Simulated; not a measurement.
## H2O on the (110) surface of silicon (H on every dangling bond; a constructed slab, bottom: 2 Si), one in a cell of 42 Å², started at the site 'hollow H-H-H #2'

All values below come from PBE with D3(BJ) dispersion (plane waves to 420 eV, PAW).

Slab: 35 atoms, 12.1 Å thick at the start with caps and adatoms under the adsorbate (thin: gaps and levels are the slab's own); k 3x4x1, smearing 0.01 eV, dipole-corrected; 16 atoms held, the rest relaxed; no symmetry held; no spin, no spin-orbit, no U. At the end no host atom lies within bonding distance. In D3-corrected PBE it is, or lies within 0.03 eV of, the lowest of the starts that converged.

The adsorption energy against H2O(g) is -0.15 eV and the change of the step from the bottom to the top vacuum level, against the clean slab is 0.23 eV. The energy released by relaxation comes out as 0.35 eV and the height of the binding atom over the mean of the host atoms within 0.3 Å of the top one comes out as 2.053 Å. The nearest host atoms of the binding atom comes out as H at 2.87 Å, H at 2.88 Å, H at 3.36 Å and the largest move of a host atom comes out as 0.10 Å. The note is in the relaxation the adsorbate left its starting site by 0.5 Å and the cost is very roughly 15 core-minutes.

A negative adsorption energy means that the adsorbate is more stable on the surface than in its reference.
